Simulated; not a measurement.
Start of a relaxation of (Sn)6/(InSb)8 zinc blende (110) superlattice on Sn (the substrate's cell is 0.1 % off cubic on its mesh, so the two in-plane strains differ):

```
CELL_PARAMETERS angstrom
      4.71039     0.00000     0.00000
      0.00000     6.65201     0.00000
      0.00000     0.00000    32.87642
ATOMIC_POSITIONS crystal
  Sn 0.00000 0.00000 0.00000
  Sn 0.50000 0.25000 0.00000
  Sn 0.50000 0.50000 0.07164
  Sn 0.00000 0.75000 0.07164
  Sn 0.00000 0.00000 0.14328
  Sn 0.50000 0.25000 0.14328
  Sn 0.50000 0.50000 0.21491
  Sn 0.00000 0.75000 0.21491
  Sn 0.00000 0.00000 0.28655
  Sn 0.50000 0.25000 0.28655
  Sn 0.50000 0.50000 0.35819
  Sn 0.00000 0.75000 0.35819
  In 0.00000 0.00000 0.42964
  Sb 0.50000 0.25000 0.42964
  In 0.50000 0.50000 0.50092
  Sb 0.00000 0.75000 0.50092
  In 0.00000 0.00000 0.57219
  Sb 0.50000 0.25000 0.57219
  In 0.50000 0.50000 0.64346
  Sb 0.00000 0.75000 0.64346
  In 0.00000 0.00000 0.71473
  Sb 0.50000 0.25000 0.71473
  In 0.50000 0.50000 0.78600
  Sb 0.00000 0.75000 0.78600
  In 0.00000 0.00000 0.85727
  Sb 0.50000 0.25000 0.85727
  In 0.50000 0.50000 0.92855
  Sb 0.00000 0.75000 0.92855
```

Computed with PBE (plane waves to 420 eV, PAW). No spin–orbit coupling. Its k-point mesh 7×5×1, Fermi–Dirac width 0.01 eV.

Held fixed: cell quantities a, b, angles; free forces relaxed under 0.02 eV/Å.

**Question.** What does it relax into, and how much energy is released?

**Answer.** The energy falls by 0.040 eV, and the end has space group Pmn2_1, which the start had and the run cannot lower.

```
CELL_PARAMETERS angstrom
      4.71039     0.00000     0.00000
      0.00000     6.65201     0.00000
      0.00000     0.00000    32.87067
ATOMIC_POSITIONS crystal
  Sn 0.00000 0.99421 0.00134
  Sn 0.50000 0.24356 0.99902
  Sn 0.50000 0.48261 0.07182
  Sn 0.00000 0.73308 0.07147
  Sn 0.00000 0.98552 0.14277
  Sn 0.50000 0.23606 0.14379
  Sn 0.50000 0.48552 0.21542
  Sn 0.00000 0.73606 0.21440
  Sn 0.00000 0.98261 0.28637
  Sn 0.50000 0.23308 0.28672
  Sn 0.50000 0.49421 0.35685
  Sn 0.00000 0.74356 0.35917
  In 0.00000 0.00369 0.42836
  Sb 0.50000 0.25576 0.43000
  In 0.50000 0.51371 0.50087
  Sb 0.00000 0.76248 0.50106
  In 0.00000 0.01055 0.57259
  Sb 0.50000 0.25965 0.57183
  In 0.50000 0.50996 0.64321
  Sb 0.00000 0.75916 0.64372
  In 0.00000 0.00996 0.71498
  Sb 0.50000 0.25916 0.71447
  In 0.50000 0.51055 0.78560
  Sb 0.00000 0.75965 0.78636
  In 0.00000 0.01371 0.85732
  Sb 0.50000 0.26248 0.85713
  In 0.50000 0.50369 0.92983
  Sb 0.00000 0.75576 0.92819
```
